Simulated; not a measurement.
Effect of biaxial strain +4.83 %, plane normal [111], relaxed out of plane on CdTe

Consider CdTe in the rock salt structure (space group Fm-3m, No. 225; a = 6.1267 Å; relaxed with 0.1 eV smearing). Axes: x, y, z lie along the cube axes.

Modification: biaxial strain +4.83 %, plane normal [111], relaxed out of plane (Cartesian); in-plane vectors clamped, the third vector and the atoms free.

All numbers come from plane-wave PAW DFT at the PBE level (unnamed code 420 eV), no SOC. k-mesh 16×16×16 (Γ-centred); smearing 0.1 eV (Fermi–Dirac).

| quantity | base | changed | shift |
|---|---|---|---|
| space group | Fm-3m (No. 225) | R-3m (No. 166) | – |
| shortest interatomic distance | 3.063 Å | 3.117 Å | +0.0532 Å |
| energy relative to the base (free energy F) | 0 meV/atom | +26 meV/atom | +26 meV/atom |
| pressure (mean of the normal stresses, compression positive) | 0.0 GPa | -1.9 GPa | -1.9 GPa |
| band gap | zero | zero | – |
| out-of-plane strain | – | -4.75 % | – |
| ratio −ε⊥/ε∥ | – | 0.98 | – |

Final structure (turned so that z lies along the plane normal):

```yaml
crystal:
  lattice:
    - [4.54151, 0.00000, 0.00000]
    - [2.27076, 3.93307, 0.00000]
    - [2.27076, -1.31102, 3.36929]
  atoms:
    - { symbol: Cd, position: [0.00000, 0.00000, 0.00000] }
    - { symbol: Te, position: [0.00000, 0.50000, 0.50000] }
```

Cost of the whole job for the changed cell (relaxation, final SCF and bands): very roughly 90 core-seconds.

No phonon test of stability was made. All final runs are without spin polarisation. This is not the structure that CdTe has at room temperature and ambient pressure.
